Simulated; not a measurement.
# What Ge → Ga does to TiGe2

Consider TiGe2 (space group Fddd, No. 70; a = 5.073 Å, b = 8.662 Å, c = 8.826 Å).

The change: full substitution Ge → Ga; the structure is relaxed again.

Level of theory: Kohn–Sham DFT with the PBE functional, run with PAW and 420 eV plane waves, without spin-orbit coupling, earlier PAW set. Γ-centred 12×12×12 mesh, Fermi–Dirac width 0.05 eV.

The volume per atom goes up by 0.47 Å³ (16.16 Å³ → 16.63 Å³) and the space group remains Fddd (No. 70). The band gap is still zero.

Final structure:

```yaml
crystal:
  lattice:
    - [0.00000, 4.14321, 4.60683]
    - [2.61308, 0.00000, 4.60683]
    - [2.61308, 4.14321, 0.00000]
  atoms:
    - { symbol: Ti, position: [0.75000, 0.75000, 0.75000] }
    - { symbol: Ti, position: [0.50000, 0.50000, 0.50000] }
    - { symbol: Ga, position: [0.08254, 0.41746, 0.08254] }
    - { symbol: Ga, position: [0.41746, 0.08254, 0.41746] }
    - { symbol: Ga, position: [0.16746, 0.83254, 0.16746] }
    - { symbol: Ga, position: [0.83254, 0.16746, 0.83254] }
```

No phonon test of stability was made. As relaxed here, TiGa2 is a hypothetical phase, not in the database extracts checked. The final runs are not spin-polarised. TiGa2 has a high density of states at the Fermi level and may be magnetic at this level.
